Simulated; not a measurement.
**Effect of isotropic strain −3.00 % on MgTe**

The parent structure is MgTe in the wurtzite structure (space group P6_3mc, No. 186; a = 4.609 Å, c = 7.500 Å).

The change: the cell is scaled by 0.9700 in all directions, atoms relaxed at fixed cell.

Computed with DFT with PBE, PAW potentials and a 420 eV plane-wave cutoff, no spin-orbit coupling. Γ-centred 8×8×5 mesh, Fermi–Dirac width 0.05 eV.

```json
[
 {"quantity": "volume per atom", "base": "34.49 Å³", "changed": "31.48 Å³", "shift": "-3.01 Å³"},
 {"quantity": "space group", "base": "P6_3mc (No. 186)", "changed": "P6_3mc (No. 186)", "shift": "–"},
 {"quantity": "shortest interatomic distance", "base": "2.818 Å", "changed": "2.733 Å", "shift": "-0.085 Å"},
 {"quantity": "energy relative to the base (free energy F)", "base": "0 meV/atom", "changed": "+32 meV/atom", "shift": "+32 meV/atom"},
 {"quantity": "pressure (mean of the normal stresses, compression positive)", "base": "-0.01 GPa", "changed": "3.73 GPa", "shift": "+3.74 GPa"},
 {"quantity": "band gap (an upper bound: an edge found on the path is not a true extremum; both cells)", "base": "2.37 eV", "changed": "2.79 eV", "shift": "+0.42 eV"}
]
```

Final structure:

```xyz
4
Lattice="4.4706 0.0000 0.0000 -2.2353 3.8717 0.0000 0.0000 0.0000 7.2751" Properties=species:S:1:pos:R:3 pbc="T T T"
Mg     0.0000     2.5811     7.2735
Mg     2.2353     1.2906     3.6360
Te     0.0000     2.5811     2.7370
Te     2.2353     1.2906     6.3746
```

Cost of the whole job for the changed cell (relaxation, final SCF and bands): about 40 core-seconds (a rough figure).

Spin-orbit coupling, missing from the scalar runs, can matter with Te. Whether these cells are dynamically stable was not tested.
